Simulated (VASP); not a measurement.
## GaAs: stress against strain

GaAs (zinc blende, F-43m, 22.716 Å³/atom and stress up to 0.18 GPa in the relaxed cell, cube axes along x, y and z) under a strain ε along a cube axis (axis z), the other axes held. r2SCAN in VASP (plane waves, PAW), 480 eV, 10×10×10 Γ-centred mesh, Gaussian smearing 0.05 eV; ions are relaxed, or left where forces stay under 0.02 eV/Å, within the symmetry of each cell. Stress is positive for a compressed cell.

Here s stands for strain and y for stress zz.

| strain (%) | stress zz (GPa) |
|---|---|
| -3.00 | ? |
| -1.50 | 1.99 |
| -1.00 | 1.39 |
| -0.50 | 0.78 |
| 0.00 | 0.18 |
| 0.50 | -0.40 |
| 1.00 | -0.98 |
| 1.50 | -1.54 |

Q: Using a straight line, estimate the missing y at s = -3.00 from the other rows, showing the fit.

A: Means: s 0, y 0.203. About the means, the sum of products is -8.2550 and the sum of squares of s is 7.0000; the slope is their ratio. Least squares gives y = 0.203 - 1.1793·s. Residuals (row less fit): 0.018, 0.008, -0.013, -0.023, -0.013, -0.004, 0.026; standard error 0.020 (degrees of freedom: 5). The slope gives the elastic constant C11 = 117.9 ± 0.7 GPa (± standard error of the fit, which holds the terms cut off). At the withheld row, y = 0.203 - 1.1793 × (-3.0) = 3.741 GPa. The calculation gives 3.86 GPa, 0.119 GPa above the prediction (2.2 % of the range of y in the table). The row lies outside the fitted rows, so this is an extrapolation. From the scatter of the fitted rows alone, a prediction at this place has a standard error of 0.031 GPa, so the miss is 3.8 times that.

A polynomial of degree 2 through the 12 other runs of the series gives 3.86 there, so most of the miss is curvature that the fit leaves out. Rows are the converged runs of the series near zero and its far end, less any whose ions stayed unrelaxed beside relaxed ones; series whose fitted rows scatter by over a few per cent of the range, as at a crossing or softening among them, aren't shown in this form. Most that stay on the fit to the last digits aren't either.
